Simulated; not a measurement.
**Short convergence ladders for NaBr (I4mm, 2 atoms in the cell)**

```
NaBr
1.0
    0.00000     2.97008     2.97008
    2.97008     0.00000     2.97008
    2.97008     2.97008     0.00000
Na Br
1 1
Direct
  0.00842   0.00842   0.99158
  0.50000   0.50000   0.50000
```

Base method: PBE (plane waves, PAW).

Base settings: basis.ecutwfc = 420 eV; kpoints.mp_grid.grid = 7 7 7; hamiltonian.xc = pbe; hamiltonian.pseudopotentials = {kind: paw} (the program's default PAW files); scf.occupations.method = fermi_dirac; scf.occupations.width = 0.02 eV.

The count of work is k-points × plane waves × bands × iterations; it is no time. 

**The cutoff for other potential files**

Level: DFT, PBE, plane waves, harder PAW files (source: dft).

In this ladder: hamiltonian.pseudopotentials = {kind: paw, source: dft}.

The second cell is the first with its lattice scaled by 0.98.

The mesh stays at the base's, so the ladder's end is converged at best in this setting alone.

The first pressure column holds the program's estimate of the finite-basis (Pulay) stress, which hides part of the cutoff error; the other is without it.

Only quantities that move along the ladder and can be compared are tabulated.

| basis.ecutwfc | free energy less the last step's (meV/atom) | energy of the compressed cell less the first (meV/atom) | pressure (GPa) | pressure without the Pulay estimate (GPa) | largest difference of a force vector from the last step's (eV/Å) | count of work / last |
|---|---|---|---|---|---|---|
| 315 eV | 3756.14 | 19.61 | 0.99 | -105.52 | 0.020 | 0.10 |
| 385 eV | 781.81 | 24.27 | 1.01 | -27.32 | 0.008 | 0.14 |
| 490 eV | 59.17 | 18.30 | 1.09 | -2.06 | 0.000 | 0.23 |
| 595 eV | 2.51 | 17.93 | 1.07 | 0.87 | 0.000 | 0.28 |
| 700 eV | 0.23 | 17.92 | 1.07 | 1.07 | 0.000 | 0.36 |
| 840 eV | 0.14 | 17.91 | 1.07 | 1.07 | 0.000 | 0.46 |
| 1050 eV | 0.08 | 17.91 | 1.07 | 1.07 | 0.000 | 0.64 |
| 1400 eV | 0.00 | 17.91 | 1.07 | 1.07 | 0.000 | 1.0 |

Coarsest basis.ecutwfc that holds the free energy within 0.5 meV/atom of the last step, with all finer ones: 700 eV, at 0.36 of the last step's count of work; the step before is off by 2.5 meV/atom.

Coarsest basis.ecutwfc that holds the pressure within 0.05 GPa of the last step, with all finer ones: 490 eV, at 0.23 of the last step's count of work; the step before is off by 0.06 GPa.

Coarsest basis.ecutwfc that holds the forces within 0.01 eV/Å of the last step, with all finer ones: 385 eV, at 0.14 of the last step's count of work; the step before is off by 0.020 eV/Å.

The energy difference between the two cells stays within 1 meV/atom of the last step's from 490 eV on, the total only from 700 eV on: much of the error is common to both cells and cancels.

At the lowest cutoff the pressure without the Pulay estimate lies 107 GPa under the last step's, the usual sign of Pulay stress in an incomplete plane-wave basis.

**The cutoff for other potential files**

Level: DFT, PBE, plane waves, norm-conserving files (source: dft).

In this ladder: hamiltonian.pseudopotentials = {kind: nc, source: dft}.

The second cell is the first with its lattice scaled by 0.98.

The mesh stays at the base's, so the ladder's end is converged at best in this setting alone.

The first pressure column holds the program's estimate of the finite-basis (Pulay) stress, which hides part of the cutoff error; the other is without it.

Only quantities that move along the ladder and can be compared are tabulated.

| basis.ecutwfc | free energy less the last step's (meV/atom) | energy of the compressed cell less the first (meV/atom) | pressure (GPa) | pressure without the Pulay estimate (GPa) | gap on the mesh (eV) | count of work / last |
|---|---|---|---|---|---|---|
| 540 eV | 5555.33 | 21.48 | 0.96 | -119.73 | 4.081 | 0.090 |
| 660 eV | 1531.16 | 7.37 | 0.90 | -47.52 | 4.153 | 0.14 |
| 840 eV | 129.03 | 18.08 | 1.05 | -6.06 | 4.200 | 0.21 |
| 1020 eV | 3.64 | 17.94 | 1.07 | 0.71 | 4.205 | 0.28 |
| 1195 eV | 0.46 | 17.90 | 1.07 | 1.07 | 4.205 | 0.36 |
| 1435 eV | 0.27 | 17.91 | 1.07 | 1.07 | 4.205 | 0.46 |
| 1795 eV | 0.12 | 17.91 | 1.07 | 1.07 | 4.205 | 0.66 |
| 2395 eV | 0.00 | 17.91 | 1.07 | 1.07 | 4.205 | 1.0 |

Coarsest basis.ecutwfc that holds the pressure without the Pulay estimate within 0.2 GPa of the last step, with all finer ones: 1195 eV, at 0.36 of the last step's count of work; the step before is off by 0.35 GPa.

Coarsest basis.ecutwfc that holds the gap on the mesh within 0.02 eV of the last step, with all finer ones: 840 eV, at 0.21 of the last step's count of work; the step before is off by 0.052 eV.

Coarsest basis.ecutwfc that holds the free energy within 2 meV/atom of the last step, with all finer ones: 1195 eV, at 0.36 of the last step's count of work; the step before is off by 3.6 meV/atom.

The energy difference between the two cells stays within 1 meV/atom of the last step's from 840 eV on, the total only from 1195 eV on: much of the error is common to both cells and cancels.

At the lowest cutoff the pressure without the Pulay estimate lies 121 GPa under the last step's, the usual sign of Pulay stress in an incomplete plane-wave basis.

**The relaxed cell against the cutoff**

On NaBr (Fm-3m, 2 atoms in the cell): atoms on their sites.

In this ladder: relax = cell and atoms.

The mesh stays at the base's, so the ladder's end is converged at best in this setting alone.

Only quantities that move along the ladder and can be compared are tabulated.

```tsv
basis.ecutwfc	relaxed volume (Å³/atom)	relaxation steps
210 eV	26.899	20
250 eV	27.157	13
295 eV	27.425	11
355 eV	27.453	6
420 eV	27.446	4
505 eV	27.441	4
630 eV	27.447	4
840 eV	27.447	4
```

Coarsest basis.ecutwfc that holds the relaxed volume within 0.027 Å³/atom of the last step, with all finer ones: 295 eV; the step before is off by 0.29 Å³/atom.

At the lowest cutoff the cell relaxes to a volume 2.0 % smaller than at the highest. The program relaxes on a stress corrected for the finite basis.

On the base run: the starting cell has typed, rounded lattice constants, without a prior relaxation at this level. Its lattice was rescaled by up to half a per cent. One atom was moved a little off its site on purpose.

Keys are those of the program.
